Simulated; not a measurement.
The reference is InBi (space group P4/nmm, No. 129; a = 4.9221 Å, c = 4.8601 Å; relaxed with 0.1 eV smearing). Axes: x, y, z lie along a, b, c of the conventional cell.

Method: PBE-D3(BJ) (PAW, spin-orbit coupling left out), earlier PAW set.

Perturbation: an isotropic linear strain of −2.69 %, atoms relaxed at fixed cell.

Predict the stress tensor and what it implies for the stiffness.

Stress of the strained cell less that of the base (GPa, compression positive):
```
    4.5     0.0     0.0
    0.0     4.5     0.0
    0.0     0.0     3.7
```

Then B = −ΔP/(ΔV/V₀) with ΔV/V₀ = -0.0785 gives secant stiffness values (nonlinear terms included at this strain): B (at held cell shape, above the free-shape value) ≈ 54 GPa.

As a check, the harmonic strain energy −½ V₀ Δσ:ε is 31 meV/atom; the computed energy rise is 28 meV/atom.

Whether these cells are dynamically stable was not tested.
